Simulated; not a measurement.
Model: beta-cristobalite SiO2(111) with single silanols, 2x2 cell, lowest Si atoms H-capped and held; cell 10.3 x 10.3 Å at 60°; in-plane lattice constant set by hand; about 7 Å thick over the host's atoms, 24 atoms held. Calculation: PBE-D3(BJ) (plane waves to 420 eV, PAW). Sampling: 1x1x1 k points. The slab states were run without spin polarisation. A thicker slab, a larger cell or a denser mesh can move such energies by a tenth of an eV or more. All energies are electronic energies at 0 K, without vibrations. Each state was relaxed from one prepared geometry.

End state of this step: BF3 has reacted with an O-H group, leaving BF2 bound to one surface O atom, O(48), and an HF molecule beside it. Atoms near the product:

```
atom    x (Å)   y (Å)   z (Å)
-----  ------  ------  ------
Si(8)   5.105   0.063   7.621
O(17)   1.432   0.762   7.506
O(21)   4.024   1.169   7.089
O(48)  -0.338  -0.307   9.154
H(49)   2.424   1.546  10.472
O(52)   2.388   4.245   9.257
H(53)   3.042   3.592   9.556
O(54)   4.786  -0.373   9.159
H(55)   4.446   0.333   9.735
B(a0)  -0.066   0.099  10.395
F(a1)   3.341   1.786  10.397
F(a2)  -0.621  -0.463  11.458
F(a3)   0.808   1.113  10.661
```

**Question.** What energy does it take to move HF into the gas, one a cell, with the surface relaxed behind it, and what are its closest contacts before it leaves?

**Answer.** 0.46 eV. Its closest contacts to the rest of the cell: H(49)...F(a3) 1.68 Å, F(a1)...H(55) 1.94 Å, F(a1)...H(53) 2.01 Å.

The cristobalite slab is an idealised model of a hydroxylated silica surface, not a relaxed bulk phase.
